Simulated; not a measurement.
H2 on the (0001) surface of quartz-type GeO2 (a metastable polymorph) (every outer O closed by H; a constructed slab, bottom: O), one in a cell of 22 Å², started at the site 'top O'

Host crystal: quartz-type GeO2, with a band gap (PBE, scalar-relativistic without spin-orbit coupling).

The numbers are results of PBE with D3(BJ) dispersion (plane waves to 420 eV, PAW), not measurements.

Slab: 20 atoms, 8.0 Å thick at the start with caps and adatoms under the adsorbate (thin: gaps and levels are the slab's own); k 5x5x1, smearing 0.01 eV, dipole-corrected; 9 atoms held, the rest relaxed; no symmetry held; no spin, no spin-orbit, no U. At the end no host atom lies within bonding distance. In D3-corrected PBE this state lies 0.04 eV over the lowest of the starts that converged ('top H #2').

```
Property                                                                                                                                                          Result
--------------------------------------------------------------------------------------  --------------------------------------------------------------------------------
adsorption energy against H2(g)                                                                                                                                -0.042 eV
gap of the slab on its k-mesh                                                                                                                                    3.65 eV
highest filled level below the top vacuum level                                                                                                                  8.25 eV
change of the step from the bottom to the top vacuum level, against the clean slab                                                                              0.084 eV
energy released by relaxation                                                                                                                                    0.78 eV
height of the binding atom over the mean of the host atoms within 0.3 Å of the top one                                                                           2.718 Å
nearest host atoms of the binding atom                                                                                             O at 2.65 Å, H at 2.99 Å, H at 3.25 Å
largest move of a host atom                                                                                                                                       0.10 Å
caution                                                                                 the clean host was not checked against rearrangement in a larger or rattled cell
note                                                                                                     in the relaxation the adsorbate left its starting site by 0.6 Å
cost                                                                                                                                        very roughly 23 core-minutes
```

A negative adsorption energy means that the adsorbate is more stable on the surface than in its reference.
